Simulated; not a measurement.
The parent structure is PbTiO3 in the cubic perovskite structure (space group Pm-3m, No. 221).

```xyz
5
Lattice="3.9355 0.0000 0.0000 0.0000 3.9355 0.0000 0.0000 0.0000 3.9355" Properties=species:S:1:pos:R:3 pbc="T T T"
Pb     0.0000     0.0000     0.0000
Ti     1.9678     1.9678     1.9678
O      0.0000     1.9678     1.9678
O      1.9678     1.9678     0.0000
O      1.9678     0.0000     1.9678
```

Cartesian axes are those of the cell as printed.

All numbers come from Kohn–Sham DFT with the r2SCAN functional, run with PAW and 500 eV plane waves, no spin-orbit coupling, earlier PAW set.

Strains are applied to the cell and any free atomic positions relax; under biaxial strain the out-of-plane vector relaxes too.

One change was made to it. Results:

The band gap increases by 0.036 eV to 1.96 eV; the pressure goes from zero to -6.37 GPa.

Problem. What was done to the base?
A) biaxial strain +3.87 %, plane normal [110], relaxed out of plane
B) isotropic strain +0.43 %
C) isotropic strain +1.20 %
D) isotropic strain −0.68 %

Solution. C, isotropic strain +1.20 %. For comparison, the pressure in the other runs: biaxial strain +3.87 %, plane normal [110], relaxed out of plane gives -8.11 GPa; isotropic strain +0.43 % gives -2.41 GPa; isotropic strain −0.68 % gives 4.13 GPa.

Spin-orbit coupling, missing from the scalar runs, can matter with Pb. No phonon test of stability was made. All final runs are without spin polarisation. Many cubic perovskites are stable only at high temperature; tilts and polar distortions were not tested. This is not the structure that PbTiO3 has at room temperature and ambient pressure.
